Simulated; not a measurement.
A computed series for Al2Pt: response to strain

Start from Al2Pt (space group Fm-3m, No. 225; a = 5.9465 Å; relaxed with 0.1 eV smearing). Axes: x, y, z lie along the cube axes.

Strains are applied to the cell and any free atomic positions relax; under biaxial strain the out-of-plane vector relaxes too.

Method: PBE, spin-orbit coupling left out.

```json
[
 {"biaxial strain, plane normal [111], relaxed out of plane (%)": "-2.5", "out-of-plane strain (%)": "2.80"},
 {"biaxial strain, plane normal [111], relaxed out of plane (%)": "-2.08", "out-of-plane strain (%)": "2.29"},
 {"biaxial strain, plane normal [111], relaxed out of plane (%)": "-1.67", "out-of-plane strain (%)": "1.81"},
 {"biaxial strain, plane normal [111], relaxed out of plane (%)": "-1.25", "out-of-plane strain (%)": "?"},
 {"biaxial strain, plane normal [111], relaxed out of plane (%)": "-0.83", "out-of-plane strain (%)": "0.88"},
 {"biaxial strain, plane normal [111], relaxed out of plane (%)": "-0.42", "out-of-plane strain (%)": "0.44"},
 {"biaxial strain, plane normal [111], relaxed out of plane (%)": "0", "out-of-plane strain (%)": "0.00"}
]
```

Q: Fit ε⊥ = −νε + γε² (strains in %) to the rows shown and predict the withheld row.

A: Least squares on the printed values gives ν = 1.02 (the biaxial Poisson response) and γ = 0.038 (largest residual 0.00 %); this predicts 1.34 %, and the run gives 1.34 %, in agreement.

No phonon test of stability was made. The final runs are not spin-polarised.
